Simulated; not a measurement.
Take BeBr₂ (space group Ibam, No. 72; a = 5.8688 Å, b = 10.7931 Å, c = 5.5154 Å; made of chains) as the base.

Method: PBEsol, PAW, 420 eV (no spin-orbit coupling), earlier PAW set.

For the base:

Band gap: 5.16 eV
Volume per atom: 29.11 Å³
Smallest direct gap: 5.43 eV

It is then changed as follows: every Be is replaced by Ca, then cell and atoms are relaxed.

Tabulated Pauling electronegativity and covalent radius: Be 1.57, 0.96 Å; Ca 1.00, 1.76 Å.

### Question
Predict the new band gap, volume per atom, gap character and smallest direct gap.

### Answer
The band gap decreases by 1.468 eV, from 5.16 eV to 3.70 eV; the volume per atom goes up by 1.67 Å³ (29.11 Å³ → 30.78 Å³); the gap character is indirect, from k = (0.143, 0.143, −0.143) in reciprocal-lattice units of the primitive cell (the valence band at Γ lies only about 1 meV lower) to Σ₀–Γ (64 % along); the smallest direct gap falls by 1.725 eV (5.43 eV → 3.71 eV).

Stability against distortions was not tested. As relaxed here, CaBr2 is a hypothetical phase, not in the database extracts checked. CaBr2 changed shape or symmetry markedly on relaxing and may have left the parent's structure type. No dispersion term is included in the PBEsol runs.
